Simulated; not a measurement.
Worked example: self-consistent single point of LaAl2BRu2 (P4/mmm, 6 atoms in the cell) in the unnamed code.

Level of theory: LDA (PW92), PAW files made with PBE (plane waves; the unnamed code).

```xyz
6
Lattice="4.2294 0.0000 0.0000 0.0000 4.2294 0.0000 0.0000 0.0000 5.6799" Properties=species:S:1:pos:R:3 pbc="T T T"
La     0.0000     0.0000     2.8400
Al     2.1147     2.1147     4.2359
Al     2.1147     2.1147     1.4440
B      0.0000     0.0000     0.0000
Ru     2.1147     0.0000     0.0000
Ru     0.0000     2.1147     0.0000
```

Reference input (self-consistent single point, DFT, PBEsol, plane waves, PAW files made with PBE): basis.ecutwfc = 30.9 Ry; kpoints.mp_grid.grid = 5 5 4; hamiltonian.xc = pbesol; hamiltonian.pseudopotentials = {kind: paw} (the program's default PAW files); scf.occupations.method = gaussian; scf.occupations.width = 0.0037 Ry. This run's input differs from it in these lines:

Unnamed-code input:
```diff
@@ -18,3 +18,3 @@
 hamiltonian:
-  xc: pbesol
+  xc: lda
   pseudopotentials: { paw: { folder: ./paw }, kind: paw }
```

Output (repeated stretches shortened):

```
SCF iter   1: F=—  HF=-18787.245276 eV  |F-HF|=—  |Δ(HF+E_count)|=         —  Δρ=3.69e-1  dr2=3.28e2  ethr=3.10e-3  ⟨swp⟩=6.2  Hψ=2181  notcnv=0
all-band conjugate gradients solve this SCF's bands
preconditioner: auto → Kerker (q_TF=auto, 2.440 Å⁻¹)
SCF iter   2: F=—  HF=-18773.816824 eV  |F-HF|=—  |Δ(HF+E_count)|=    1.34e1  Δρ=1.65e-1  dr2=4.36e1  ethr=3.10e-3  ⟨swp⟩=4.0  Hψ=1700  notcnv=0
   [... lines left out ...]
SCF iter  10: F=—  HF=-18772.050376 eV  |F-HF|=—  |Δ(HF+E_count)|=   2.36e-3  Δρ=6.38e-4  dr2=5.59e-4  ethr=1.52e-5  ⟨swp⟩=3.8  Hψ=1114  notcnv=0  defer=29
SCF iter  11: F=—  HF=-18772.050178 eV  |F-HF|=—  |Δ(HF+E_count)|=   1.98e-4  Δρ=3.29e-5  dr2=1.11e-6  ethr=1.07e-6  ⟨swp⟩=2.7  Hψ=1003  notcnv=0  defer=29
SCF iter  12: F=—  HF=-18772.050178 eV  |F-HF|=—  |Δ(HF+E_count)|=   1.71e-7  Δρ=5.90e-6  dr2=5.25e-8  ethr=1.92e-10  ⟨swp⟩=12.7  Hψ=4133  notcnv=0
SCF iter  13: F=-18772.050178 eV  HF=-18772.050178 eV  |F-HF|=4.62e-8  |Δ(HF+E_count)|=   3.94e-9  Δρ=5.46e-6  dr2=4.72e-8  ethr=1.01e-10  ⟨swp⟩=3.7  Hψ=2199  notcnv=0
SCF 1 converged in 13 iterations: F = -18772.050178 eV  dr2 = 4.72e-8
Free energy (F): -18772.050178 eV
Internal energy: -18772.047452 eV  (E = F + TS)
E sigma→0 (E₀):  -18772.048815 eV
Entropy (-TS):   -0.002726 eV (-0.454 meV/atom)
Fermi energy:    12.781638 eV
--- Forces (eV/Å), atoms counted from 1 ---
  atom   1  La    -0.00000000     0.00000000     0.00000000
  atom   2  Al     0.00000000     0.00000000     0.29583961
  atom   3  Al     0.00000000     0.00000000    -0.29583961
  atom   4  B      0.00000000     0.00000000     0.00000000
  atom   5  Ru     0.00000000     0.00000000     0.00000000
  atom   6  Ru     0.00000000    -0.00000000     0.00000000
--- Stress (GPa, compression-positive) ---
       -8.501793       0.000000       0.000000
        0.000000      -8.501793       0.000000
        0.000000       0.000000      -5.887790
  P = ⅓ Tr σ = -7.6305 GPa (-76.305 kbar)
  The stress holds the Pulay correction. Without it, at fixed plane waves, as pw.x and ABINIT print it: P = -7.7287 GPa
```

The run converged in 13 iterations. Against the reference run the pressure goes from -4.49 to -7.63 GPa and the largest force goes from 0.154 to 0.296 eV/Å.

The starting cell comes from a database of computed structures (which also holds hypothetical and non-ambient phases and stackings), without a prior relaxation at this level. Spin polarisation is off. With a pressure of about -8 GPa the cell is away from its equilibrium volume at this level. The unnamed code's pressure includes its estimate of the finite-basis (Pulay) stress.
